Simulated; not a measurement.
Point defect Ge_Al in fcc Al

Level of theory: PBE, PAW (plane waves to 420 eV). Set-up: 108-site cell; 4×4×4 shifted k-points; start: the Al site; convergence with cell size not tested; the relaxation kept the symmetry of the starting site.

Neighbours after relaxation, in Å: of the Ge atom: Al 2.88, Al 2.88, Al 2.88, Al 2.88, Al 2.88, Al 2.88, Al 2.88, Al 2.88 (the first eight of the twelve equivalent nearest neighbours).

Formation energies E_f are those of the neutral cell. Chemical conditions: host crystal and elements as references (Δμ(Al) = 0.00 eV, Δμ(Ge) = 0.00 eV; Ge taken from its element, since no compound that bounds it was computed at this level; only phases computed here count, gases as isolated molecules at 0 K). Reference phases: Al: fcc Al, Ge: germanium.

```tsv
charge	moment (μB)	point group	largest move off a lattice site (Å)	E_f, host crystal and elements as references (eV)
0	not spin-polarised	Oh	0.02	0.39
```

Point groups are those of the whole cell at tolerances of 0.03 and 0.1 Å ("near" where only the looser one holds); none is given for unsettled states.

All states together cost around 4 core-minutes (rough).
